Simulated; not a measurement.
Starting geometry of a relaxation of a model of amorphous Ti20O42Zr, as a machine-learned potential (CHGNet) left it. It is a model cell: composition and starting density were chosen by hand, and all elements were melted together.

```
Ti20ZrO42
1.0
    9.18582     0.00000     0.00000
    0.00000     9.18582     0.00000
    0.00000     0.00000     9.18582
Ti O Zr
20 42 1
Direct
  0.73485   0.28457   0.52473
  0.95595   0.87470   0.82261
  0.01403   0.14216   0.51610
  0.15455   0.26463   0.16779
  0.60503   0.60829   0.32296
  0.24363   0.98839   0.33687
  0.78402   0.62149   0.96457
  0.95663   0.00144   0.13935
  0.83771   0.39883   0.18657
  0.24300   0.80783   0.04601
  0.08325   0.66058   0.29261
  0.56310   0.95401   0.15740
  0.30546   0.54974   0.59781
  0.49505   0.43776   0.04209
  0.54764   0.14890   0.83159
  0.39045   0.31817   0.39808
  0.23828   0.27117   0.77842
  0.60140   0.75137   0.74879
  0.32734   0.91375   0.71721
  0.08581   0.51280   0.93278
  0.19626   0.20655   0.38133
  0.53792   0.94897   0.72650
  0.74003   0.44299   0.36785
  0.69449   0.72017   0.58567
  0.48898   0.59280   0.17194
  0.60484   0.08446   0.00418
  0.55436   0.23162   0.42678
  0.39320   0.70861   0.69969
  0.17496   0.06164   0.13405
  0.25062   0.79740   0.26475
  0.02500   0.98572   0.36625
  0.02909   0.80489   0.11649
  0.17404   0.48184   0.75442
  0.93477   0.91778   0.63660
  0.77017   0.61804   0.16089
  0.34283   0.09622   0.81324
  0.17460   0.86583   0.85191
  0.79969   0.09938   0.48728
  0.32892   0.33919   0.59838
  0.65425   0.34934   0.10455
  0.67251   0.25759   0.71309
  0.43748   0.85275   0.03184
  0.96726   0.66341   0.85483
  0.45763   0.51775   0.44676
  0.93300   0.03215   0.94681
  0.92416   0.70782   0.38692
  0.60166   0.57646   0.89048
  0.24285   0.61338   0.01494
  0.75194   0.81376   0.87873
  0.42971   0.04291   0.26746
  0.93838   0.32305   0.51979
  0.05468   0.47871   0.20084
  0.88826   0.44117   0.97629
  0.94301   0.22380   0.19590
  0.77247   0.96263   0.21465
  0.43418   0.32672   0.88333
  0.34949   0.34433   0.18881
  0.09937   0.15752   0.69541
  0.14814   0.30940   0.96685
  0.27346   0.95364   0.53651
  0.59853   0.80911   0.33845
  0.17697   0.60306   0.46807
  0.79892   0.87682   0.43959
```

Level of theory: PBE, scalar-relativistic without spin-orbit coupling (plane waves to 420 eV, PAW). Sampling: the zone centre alone; Fermi-Dirac width 0.02 eV; no spin polarisation. The cell may change its volume and shape.

Neighbours within Ti-Ti 3.12 Å, Ti-O 2.50 Å, Ti-Zr 3.27 Å, O-O 1.58 Å, O-Zr 2.65 Å, Zr-Zr 3.41 Å count as bonded. Two cations that share two anions don't count as bonded, nor two that share one unless they lie closer than Ti-Ti 3.04 Å, Ti-Zr 3.18 Å, Zr-Zr 3.32 Å.

What does the relaxation do?

The energy falls by 15 meV/atom in 19 steps, and the largest force component goes from 0.50 to 0.015 eV/Å. Self-consistency was reached. The volume changes by +4.4 %, to 809.0 Å³ (the energy change holds a step of up to some meV/atom where a fresh plane-wave basis is taken at the new cell). Stress components of up to 0.0 GPa stay. Mean coordination at one set of cut-offs (metal atoms count anions alone where O, N, F or Cl are present): Ti 5.35 to 5.30, O 2.71 to 2.69, Zr 7.00 to 7.00.

Which 12 atoms move most, and how (Å, apart from the cell's own change and a common shift)?


```json
[
 {"atom": "O36", "dx": "0.02", "dy": "0.12", "dz": "-0.34"},
 {"atom": "O61", "dx": "0.14", "dy": "-0.21", "dz": "-0.13"},
 {"atom": "O24", "dx": "0.02", "dy": "0.25", "dz": "0.11"},
 {"atom": "Ti5", "dx": "0.06", "dy": "-0.11", "dz": "-0.21"},
 {"atom": "O51", "dx": "-0.08", "dy": "-0.21", "dz": "-0.10"},
 {"atom": "O25", "dx": "0.09", "dy": "-0.10", "dz": "-0.20"},
 {"atom": "O48", "dx": "-0.17", "dy": "0.11", "dz": "0.12"},
 {"atom": "Ti1", "dx": "-0.06", "dy": "-0.21", "dz": "-0.08"},
 {"atom": "O22", "dx": "-0.04", "dy": "-0.02", "dz": "0.21"},
 {"atom": "O52", "dx": "-0.12", "dy": "0.04", "dz": "0.18"},
 {"atom": "O38", "dx": "-0.15", "dy": "-0.15", "dz": "0.03"},
 {"atom": "O58", "dx": "-0.04", "dy": "0.20", "dz": "0.03"}
]
```
